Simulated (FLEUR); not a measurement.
The end of a FLEUR log for Ta (Im-3m, 1 atom in the cell) (DFT, PBE, all-electron FLAPW (FLEUR), scalar-relativistic valence):

```
 Iteration:     1   Distance:      10.92850381 me/bohr^3
 Iteration:     2   Distance:       9.88113954 me/bohr^3
 Instability in determination of fermi-level,
 doubled temperature broading to continue
 Instability in determination of fermi-level,
 doubled temperature broading to continue
 Instability in determination of fermi-level,
 doubled temperature broading to continue
 Instability in determination of fermi-level,
 doubled temperature broading to continue
 Instability in determination of fermi-level,
 doubled temperature broading to continue
 Instability in determination of fermi-level,
 doubled temperature broading to continue
   [... lines left out ...]
 Instability in determination of fermi-level,
 doubled temperature broading to continue
 Instability in determination of fermi-level,
 doubled temperature broading to continue
 Instability in determination of fermi-level,
 doubled temperature broading to continue
 Instability in determination of fermi-level,
 doubled temperature broading to continue
 Instability in determination of fermi-level,
 doubled temperature broading to continue
 Instability in determination of fermi-level,
 doubled temperature broading to continue
 Instability in determination of fermi-level,
 doubled temperature broading to continue
**************FLEUR-Error*****************
Error message: Determination of fermi-level did not converge
Error occurred in subroutine: ef_newton
Hint: change temp. broad., set gauss = T, or use finer k mesh
Error from PE:0/1
 Last known location:
```

Main settings of its input:

| key | value |
|---|---|
| Kmax | 4 1/bohr |
| GmaxXC | 20 1/bohr |
| xcFunctional | pbe |
| jspins | 1 |
| l_soc | F |
| mode | hist |
| fermiSmearingEnergy | 0.00036749 Htr |
| mesh (inpgen div1-3) | 10 10 10 |
| inpgen gamma flag | true |
| Gmax | 20 1/bohr |
| numbands | 0 |
| maxIterBroyd | 40 |

### Question
What can be behind this stop?

### Answer
The search for the Fermi level failed after two iterations, so the run did not run out of iterations. A likely cause is the very narrow smearing (0.00036749 Htr) for a metal on this k mesh: the electron count then changes almost in steps as the Fermi level moves, which a Newton search handles badly. The code's hint names what to try: another broadening (a wider one, say), Gaussian smearing or a finer k mesh.

The starting cell has typed, rounded lattice constants, without a prior relaxation at this level. Its lattice was rescaled by up to half a per cent. Values depend on the basis (sphere radii, cutoffs, local orbitals), which need not be converged.
